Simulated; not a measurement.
**By hand: energy change from cell B to cell A (1 S replaced by C, in a slab cell with 25 atoms a plane)**

We look at the energy change from cell B to cell A (1 S replaced by C, in a slab cell with 25 atoms a plane). Reaction: cell B + CH4 (gas) → cell A + H2S (gas) + H2 (gas). Negative: the products are lower in energy.

A: a layer of WS2 (P6₃/mmc), 75 atoms, hexagonal cell of 15.77 Å (215.4 Å²), symmetry P3m1 within 0.02 Å, 3.3 Å thick under 16 Å of vacuum, in-plane vectors held at the crystal's; planes from bottom to top: S25 | W25 | C | S24; added, foreign or displaced atoms, within the planes: C bound to 3 W at 2.02 Å; spin state with PBE: run without spin.

B: a layer of WS2 (P6₃/mmc), 75 atoms, hexagonal cell of 15.77 Å (215.4 Å²), symmetry P-6m2 within 0.02 Å, 3.2 Å thick under 16 Å of vacuum, in-plane vectors held at the crystal's; planes from bottom to top: S25 | W25 | S25; all atoms within 0.5 Å of the crystal's sites, so no reconstruction; spin state with PBE: run without spin.

Setting: static, neutral cells (PAW) whose structures rest at the PBE+D3(BJ) level. The program runs with its default PAW set. Larger cells are relaxed from a start prepared with the learned potential CHGNet, on a coarser mesh till forces fall under 0.03 eV/Å, which some starts already meet. The runs are scalar-relativistic, without spin-orbit coupling. No Hubbard U is applied. Cell A has symmetry P3m1 within 0.02 Å and got no random move, so less symmetric positions, which may lie lower, weren't tried.

Total energies of the cells in eV, at zero smearing width. They compare only within one column; the weights balance every element.

| cell | atoms | weight | PBE+D3(BJ) |
|---|---|---|---|
| A: WS2(0001) layer with C | 75 | +1 | -304154.05151 |
| B: WS2(0001) layer | 75 | −1 | -304809.00260 |
| H2S (gas) | 3 | +1 | -934.11612 |
| H2 (gas) | 2 | +1 | -31.74691 |
| CH4 (gas) | 5 | −1 | -315.74069 |

PBE+D3(BJ): (-304154.05151) − (-304809.00260) + (-934.11612) + (-31.74691) − (-315.74069) = 4.829 eV.

What follows from the PBE+D3(BJ) value: Per mole of the reaction as written, 4.829 eV × 96.485 = 465.9 kJ.
